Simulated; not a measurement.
The reference is WC (space group P-6m2, No. 187; relaxed with 0.1 eV smearing).

```xyz
2
Lattice="2.9225 0.0000 0.0000 -1.4612 2.5309 0.0000 0.0000 0.0000 2.8462" Properties=species:S:1:pos:R:3 pbc="T T T"
W      0.0000     0.0000     0.0000
C      0.0000     1.6873     1.4231
```

Cartesian axes are those of the cell as printed.

Method: DFT with PBE, PAW potentials and a 420 eV plane-wave cutoff, no spin-orbit coupling.

Perturbation: tensor shear ε_xz = +2.00 % (engineering shear γ = 0.0400); the atoms relax in the strained cell.

Task: Predict the stress tensor and what it implies for the stiffness.

Result: Stress of the strained cell less that of the base (GPa, compression positive):
```
    0.8     0.0   -11.9
    0.0     0.5     0.0
  -11.9     0.0     0.7
```

Then −Δσ/γ with γ = 2ε = 0.0400 gives secant stiffness values (nonlinear terms included at this strain): C55 ≈ 298 GPa.

As a check, the harmonic strain energy −½ V₀ Δσ:ε is 16 meV/atom; the computed energy rise is 16 meV/atom.

No phonon test of stability was made. The final runs are not spin-polarised.
